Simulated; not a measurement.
**A computed series for Ag: response to strain**

Start from Ag in the fcc (Cu type) structure (space group Fm-3m, No. 225; a = 4.1483 Å; relaxed with 0.1 eV smearing). Axes: x, y, z lie along the cube axes.

Strains are applied to the cell and any free atomic positions relax; under biaxial strain the out-of-plane vector relaxes too; under stress the whole cell relaxes.

The values are results of PBE (plane waves to 420 eV, PAW, no spin-orbit coupling), not measurements.

Notes on the quantities. pressure: mean of the normal stresses, compression positive; energy relative to the base: free energy F.

| variant | pressure | energy relative to the base | shortest interatomic distance | space group |
|---|---|---|---|---|
| base | 0.0 GPa | 0 meV/atom | 5.543 bohr | Fm-3m (No. 225) |
| biaxial strain −1.12 %, plane normal [001], relaxed out of plane | 0.6 GPa | +1.1 meV/atom | 5.481 bohr | I4/mmm (No. 139) |
| biaxial strain +1.43 %, plane normal [001], relaxed out of plane | -0.6 GPa | +1.4 meV/atom | 5.525 bohr | I4/mmm (No. 139) |
| biaxial strain +4.88 %, plane normal [001], relaxed out of plane | -1.2 GPa | +13 meV/atom | 5.480 bohr | I4/mmm (No. 139) |
| isotropic strain −0.55 % | 1.6 GPa | +1.4 meV/atom | 5.513 bohr | Fm-3m (No. 225) |
| uniaxial strain ε_xx = −1.43 % | 1.4 GPa | +1.3 meV/atom | 5.504 bohr | I4/mmm (No. 139) |
| uniaxial strain ε_xx = +3.05 % | -2.5 GPa | +5.3 meV/atom | 5.543 bohr | I4/mmm (No. 139) |
| uniaxial strain ε_yy = −0.41 % | 0.4 GPa | +0.1 meV/atom | 5.532 bohr | I4/mmm (No. 139) |
| uniaxial strain ε_zz = −1.55 % | 1.5 GPa | +1.5 meV/atom | 5.500 bohr | I4/mmm (No. 139) |
| uniaxial stress, 2 GPa tension along x | – | +4.4 meV/atom | 5.452 bohr | I4/mmm (No. 139) |

Beyond what the load breaks, stability against distortions was not tested.

The program is a quantum-chemistry and plane-wave code.
